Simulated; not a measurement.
Input and output of a self-consistent single point for YCo (Cmcm, 4 atoms in the cell) (unnamed code)

Method of the run: LDA (PW92), default PAW files made with PBE (plane waves; the unnamed code).

Input:

Unnamed-code input:
```yaml
crystal:
  lattice:
    - [2.061288, -5.199520, 0.000000]
    - [2.061288, 5.199520, 0.000000]
    - [0.000000, 0.000000, 3.834970]
  atoms:
    - { symbol: Y, position: [0.142780, 0.857220, 0.250000], spin: 1.0 }
    - { symbol: Y, position: [0.857220, 0.142780, 0.750000], spin: 1.0 }
    - { symbol: Co, position: [0.446790, 0.553210, 0.250000], spin: 3.0 }
    - { symbol: Co, position: [0.553210, 0.446790, 0.750000], spin: 3.0 }
basis:
  ecutwfc: 420.0 eV
kpoints:
  mp_grid:
    grid: [6, 6, 6]
hamiltonian:
  xc: lda
  pseudopotentials:
    kind: paw
magnetization:
  spin_polarized: true
scf:
  occupations:
    method: gaussian
    width: 0.1 eV
output:
  forces: true
  eigenvalues: true
  stress: true
```

Log, with long lists cut:

```
WARN dft: RAYON_NUM_THREADS=1 ignored (pool sized by the plan → 1); use --threads N
Pseudopotentials: kind: paw
Pseudopotential: Y, paw, valence charge 11
Pseudopotential: Co, paw, valence charge 17
Crystal: 4 atoms, lattice volume = 82.204 Å³
Basis set: ecut = 420 eV, 1631 PW (Γ)
Bands: 39, of which v1, the nominal top of the filled ones, is band 28 counted from 1 (27 counted from 0)
Symmetry: 8 space group operations
Space group: Cmcm (ITA 63), of the structure as read, at distance tolerance 4.3e-5 Å
Magnetic group: BNS 63.457 (UNI 555), of the structure as read, at distance tolerance 4.3e-5 Å
k-points: 52 of 216
PAW frozen core: Y, regenerated for the run's functional, and the local potential with it
PAW frozen core: Co, regenerated for the run's functional, and the local potential with it
Initial density: superposition of atomic densities (chi_scale 0.1, normalization cell)
Starting moments: Σ|m| = 8 μB on 4 of 4 sites
Initial wavefunctions: pseudopotential atomic-orbital guess
Eigensolver: davidson
Functional: x = slater, c = lda
SCF iter   1: F=—  HF=-17616.779791 eV  |F-HF|=—  |Δ(HF+E_count)|=         —  Δρ=1.40e-1 (↑1.40e-1 ↓1.22e-1)  dr2=3.11e0  dr2_m=1.26e1  M=2.148 μB ∫|m|=2.320 μB  β_m=0.30  ethr=3.10e-3  ⟨swp⟩=6.0  Hψ=14476  notcnv=0  defer=15
Mixer restart at iter 1: flushing history
all-band conjugate gradients solve this SCF's bands
preconditioner: auto → Kerker (q_TF=auto, 2.559 Å⁻¹)
spin=Collinear: Kerker preconditioning applied to the charge; magnetization (m = ρ↑ − ρ↓) channel mixes plain (no charge-response kernel on spin).
SCF iter   2: F=—  HF=-17616.497212 eV  |F-HF|=—  |Δ(HF+E_count)|=   2.83e-1  Δρ=1.12e-1 (↑9.35e-2 ↓1.12e-1)  dr2=3.57e0  dr2_m=7.82e0  M=1.719 μB ∫|m|=2.076 μB  β_m=0.65  ethr=3.10e-3  ⟨swp⟩=1.5  Hψ=5209  notcnv=0  defer=29
SCF iter   3: F=—  HF=-17618.657075 eV  |F-HF|=—  |Δ(HF+E_count)|=    2.16e0  Δρ=9.06e-2 (↑9.06e-2 ↓3.49e-2)  dr2=5.50e0  dr2_m=6.86e-1  M=0.442 μB ∫|m|=1.082 μB  β_m=0.53  ethr=3.10e-3  ⟨swp⟩=3.3  Hψ=8945  notcnv=0  defer=435
SCF iter   4: F=—  HF=-17617.182574 eV  |F-HF|=—  |Δ(HF+E_count)|=    1.47e0  Δρ=1.40e-2 (↑7.20e-3 ↓1.40e-2)  dr2=3.39e-1  dr2_m=5.35e-2  M=0.155 μB ∫|m|=0.774 μB  β_m=0.64  ethr=3.10e-3  ⟨swp⟩=2.2  Hψ=8533  notcnv=0  defer=460
SCF iter   5: F=—  HF=-17617.161125 eV  |F-HF|=—  |Δ(HF+E_count)|=   2.14e-2  Δρ=1.54e-2 (↑1.54e-2 ↓1.46e-2)  dr2=5.09e-1  dr2_m=2.61e-3  M=0.136 μB ∫|m|=0.544 μB  β_m=0.82  ethr=6.05e-4  ⟨swp⟩=2.2  Hψ=6154  notcnv=0  defer=439
SCF iter   6: F=—  HF=-17617.334188 eV  |F-HF|=—  |Δ(HF+E_count)|=   1.73e-1  Δρ=1.60e-2 (↑1.60e-2 ↓1.37e-2)  dr2=5.69e-1  dr2_m=1.98e-3  M=0.179 μB ∫|m|=0.544 μB  β_m=0.91  ethr=6.05e-4  ⟨swp⟩=2.0  Hψ=4838  notcnv=0  defer=439
SCF iter   7: F=—  HF=-17617.360397 eV  |F-HF|=—  |Δ(HF+E_count)|=   2.62e-2  Δρ=6.70e-3 (↑6.70e-3 ↓1.68e-3)  dr2=4.52e-2  dr2_m=5.55e-3  M=0.180 μB ∫|m|=0.505 μB  β_m=0.96  ethr=6.05e-4  ⟨swp⟩=2.0  Hψ=5849  notcnv=0  defer=442
   [... 3 lines left out ...]
SCF iter  11: F=—  HF=-17617.360813 eV  |F-HF|=—  |Δ(HF+E_count)|=   1.69e-6  Δρ=9.59e-5 (↑9.59e-5 ↓4.86e-5)  dr2=4.62e-6  dr2_m=3.61e-6  M=0.003 μB ∫|m|=0.009 μB  β_m=1.00  ethr=2.72e-8  ⟨swp⟩=2.0  Hψ=6970  notcnv=0  defer=439
SCF iter  12: F=—  HF=-17617.360812 eV  |F-HF|=—  |Δ(HF+E_count)|=   4.75e-7  Δρ=5.93e-5 (↑1.26e-5 ↓5.93e-5)  dr2=1.86e-6  dr2_m=9.32e-7  M=-0.002 μB ∫|m|=0.005 μB  β_m=1.00  ethr=8.26e-9  ⟨swp⟩=2.0  Hψ=6328  notcnv=0  defer=439
SCF iter  13: F=—  HF=-17617.360813 eV  |F-HF|=—  |Δ(HF+E_count)|=   2.06e-7  Δρ=1.03e-5 (↑6.57e-6 ↓1.03e-5)  dr2=1.94e-7  dr2_m=4.39e-9  M=-0.000 μB ∫|m|=0.001 μB  β_m=0.90  ethr=3.33e-9  ⟨swp⟩=2.0  Hψ=4998  notcnv=0  defer=439
SCF iter  14: F=—  HF=-17617.360813 eV  |F-HF|=—  |Δ(HF+E_count)|=   2.34e-8  Δρ=4.85e-6 (↑4.85e-6 ↓4.08e-6)  dr2=5.18e-8  dr2_m=2.22e-10  M=-0.000 μB ∫|m|=0.000 μB  β_m=0.95  ethr=3.46e-10  ⟨swp⟩=2.0  Hψ=5185  notcnv=0  defer=439
SCF iter  15: F=—  HF=-17617.360813 eV  |F-HF|=—  |Δ(HF+E_count)|=   5.09e-9  Δρ=1.46e-6 (↑1.33e-6 ↓1.46e-6)  dr2=5.41e-9  dr2_m=2.23e-11  M=0.000 μB ∫|m|=0.000 μB  β_m=0.98  ethr=9.26e-11  ⟨swp⟩=1.8  Hψ=4677  notcnv=0  defer=439
SCF iter  16: F=-17617.360813 eV  HF=-17617.360813 eV  |F-HF|=5.60e-10  |Δ(HF+E_count)|=  6.11e-10  Δρ=4.84e-7 (↑3.59e-7 ↓4.84e-7)  dr2=6.20e-10  dr2_m=3.56e-12  M=0.000 μB ∫|m|=0.000 μB  ethr=9.67e-12  ⟨swp⟩=8.2  Hψ=14481  notcnv=0
SCF 1 converged in 16 iterations: F = -17617.360813 eV  dr2 = 6.20e-10
WARN: the starting moments were not kept: the SCF closed with an absolute magnetisation of 4.5e-5 μB, where they sum to 8 μB in size (4 sites) …
SCF converged after 16 iterations
Magnetization: 0.0000 μB (28.0000 up, 28.0000 down)
Absolute magnetization: 0.0000 μB (∫|ρ↑−ρ↓|, with the PAW one-centre terms)
Spin contamination: 0.0000 ħ² per cell (⟨S²⟩ above its minimum at these occupations)
Per-site moments (μB) at R_I (Å): [(-2.479294552835678e-6, 1.1957372397669206), (-2.4792945528135513e-6, 1.1957372397669206), (1.5310869659354683e-5, 0.9132435122893146), (1.5310869659195003e-5, 0.9132435122893146)]
Free energy (F): -17617.360813 eV
Harris-Foulkes:  -17617.360813 eV  (|F-HF|=5.60e-10)
Internal energy: -17617.343655 eV  (E = F + TS)
E sigma→0 (E₀):  -17617.352234 eV
Entropy (-TS):   -0.017157 eV (-4.289 meV/atom)
Fermi energy:    11.992603 eV
--- Per-component energies (eV) ---
  E_band       = -869.907620
  E_kinetic    = 1526.428488
  E_local      = -9609.171580  (includes V_loc(G=0)·N_el)
  E_nonlocal   = 1028.309939
  E_hartree    = 4046.170155
  E_xc         = -658.674682
  E_vxc        = -806.323588  (∫ρ·V_xc dr)
  E_paw        = -8358.204939  (= ΣΔE_a)
  E_vpaw       = -1101.488365  (= ΣTr[D̂ρ^β])
  E_aug_tail   = 0.000055  (compensation charges beyond the density's cutoff)
  E_ewald      = -5593.696766
  E_core_change = 1.495673  (= ΣΔE_core)
  E_smearing   = -0.017157  (= −TS)
  E_closure    = -0.000000  (closes the sum)
  Σ components = -17617.360813   (vs F -17617.360813, Δ=0.00e0)
--- Forces (eV/Å), atoms counted from 1 ---
  atom   1  Y      0.00000000     0.17595230     0.00000000
  atom   2  Y      0.00000000    -0.17595230     0.00000000
  atom   3  Co     0.00000000    -0.13556023     0.00000000
  atom   4  Co     0.00000000     0.13556023     0.00000000
  max |Σ_I F_I| component: 5.55e-17 eV/Å
--- Stress (GPa, compression-positive) ---
       -8.524613       0.000000       0.000000
        0.000000      -7.875865       0.000000
        0.000000       0.000000      -7.053564
  P = ⅓ Tr σ = -7.8180 GPa (-78.180 kbar)
  The stress holds the Pulay correction. Without it, at fixed plane waves, as pw.x and ABINIT print it: P = -7.8881 GPa
--- Band table (eV; the first three rows and the last of 104) ---
  k-point 0 ↑: bands = ["-81.7380", "-81.6567", "-45.7755", "-45.4086", "-45.3710", "-45.3161", "-45.3127", "-45.2539", "-30.1941", "-30.1225", "-10.4760", "-10.2631", "-10.2251", "-10.1055", "-10.0595", "-10.0364", "5.9752", "9.2749", "9.4545", [...]
  k-point 1 ↑: bands = ["-81.7325", "-81.6621", "-45.7591", "-45.4681", "-45.3323", "-45.3119", "-45.3087", "-45.2581", "-30.1869", "-30.1248", "-10.4431", "-10.2939", "-10.2136", "-10.1186", "-10.1100", "-10.0614", "6.3405", "9.0691", "9.6025", [...]
  k-point 2 ↑: bands = ["-81.7176", "-81.6770", "-45.7117", "-45.5541", "-45.3031", "-45.3005", "-45.2998", "-45.2694", "-30.1688", "-30.1330", "-10.3566", "-10.3449", "-10.2431", "-10.1847", "-10.1333", "-10.1248", "7.3459", "8.9485", "9.6071", [...]
  k-point 51 ↓: bands = ["-81.6973", "-81.6973", "-45.6399", "-45.6399", "-45.2947", "-45.2947", "-45.2849", "-45.2849", "-30.1482", "-30.1482", "-10.5003", "-10.5003", "-10.1512", "-10.1512", "-10.0754", "-10.0754", "9.0789", "9.0789", "9.2910", [...]
```

The run converged in 16 iterations.

The starting cell comes from a database of computed structures (which also holds hypothetical and non-ambient phases and stackings), without a prior relaxation at this level. Its lattice was rescaled by up to half a per cent. The starting moments vanished: the run ended non-magnetic, which need not be the lowest state. The program warned that a starting moment was not kept. With a pressure of about -8 GPa the cell is away from its equilibrium volume at this level. The unnamed code's pressure includes its estimate of the finite-basis (Pulay) stress.

Cost on one core of a shared machine: roughly 40 s.
